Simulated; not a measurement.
Cubic perovskite LaAlO₃ under load (space group Cmmm once strained; without the octahedral tilts of the rhombohedral room-temperature phase), PBEsol with spin-orbit coupling, rigid bands. Condition of this run: uniaxial stress along [110] of -1 GPa (compression positive) (the target of the relaxation). Band gap 3.41 eV, N_c = 1.38e19 cm⁻³ and N_v = 3.50e20 cm⁻³ at 300 K, conductivity masses along y (a = (3.78, 0.01, 0.00) Å; b = (0.01, 3.78, 0.00) Å; c = (0.00, 0.00, 3.77) Å) of 0.548 mₑ (electrons) and 1.74 mₑ (holes). Take k_BT = 0.02585 eV.

Question: Find the intrinsic carrier density and the intrinsic Fermi level.

Answer: n_i = √(N_c N_v) exp(−E_g/2k_BT) = 6.95e19 × exp(−65.95) = 1.6e-9 cm⁻³. The level lies (k_BT/2) ln(N_v/N_c) = 42 meV from mid-gap (positive towards the conduction band). Each 0.1 eV added to the gap lowers n_i by a factor of 6.9.

Question: A film of it is 3 nm thick, with its normal along the direction named. Estimate the confinement energies in an infinite well.

Answer: ħ²π²/(2m t²) = 0.376 eV·nm²/(m/mₑ × t²) gives 76.2 meV for electrons and 24.0 meV for holes, so the gap would widen to about 3.51 eV. Finite barriers and nonparabolic bands lower this, and with several valleys or bands the heaviest mass along the normal sets the lowest level, not this average.

Question: What thermal injection velocity √(2k_BT/πm) limits a ballistic channel along the direction named?

Answer: 7.27e6 cm/s for electrons and 4.08e6 cm/s for holes, a ratio of √(m_h/m_e) = 1.78, for dilute carriers.

Rigid bands with the computed gap, which PBEsol makes too small, so the true n_i is far lower; masses take one relaxation time for all states.
